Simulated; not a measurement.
InP (F-43m) under uniaxial stress along [001] (compression positive): hole conductivity mass by r2SCAN with spin-orbit coupling, rigid bands (plane waves, PAW). The load is along [001] of the conventional cubic cell. The unloaded primitive cell:

```cif
data_InP
_chemical_formula_sum 'In1 P1'
_space_group_name_H-M_alt 'P 1'
_space_group_IT_number 1
_cell_length_a 4.15636
_cell_length_b 4.15636
_cell_length_c 4.15636
_cell_angle_alpha 60.000
_cell_angle_beta 60.000
_cell_angle_gamma 60.000
loop_
_space_group_symop_operation_xyz
  'x, y, z'
loop_
_atom_site_label
_atom_site_type_symbol
_atom_site_fract_x
_atom_site_fract_y
_atom_site_fract_z
_atom_site_occupancy
In1 In 0.00000 0.00000 0.00000 1
P1 P 0.25000 0.25000 0.25000 1
```

```tsv
uniaxial stress along [001] (compression positive) (GPa)	volume per atom (Å³)	hole conductivity mass (mₑ)
-5	25.99	0.377
-3	25.75	?
-1	25.51	0.483
0	25.39	0.558
```

Problem. Fit a straight line to ln(hole conductivity mass) against the load over the rows given, and predict the row at -3 GPa.

Solution. The means are x̄ = -2.000 GPa and ȳ = -0.7622; Σ(x − x̄)(y − ȳ) = 1.032 and Σ(x − x̄)² = 14.00, so the slope is 7.37 % per GPa, and the rows given lie within 3.9 % of the line. At -3 GPa the line gives 0.433 mₑ; the calculation gives 0.402 mₑ, 7.8 % from it, so the trend bends or changes character over this range.

Masses are for dilute carriers at 300 K, harmonic means over directions unless an axis is named. Stresses and pressures are the targets of the relaxation. The structure type is held at every load. Geometry: cell and atoms relaxed with PBEsol.
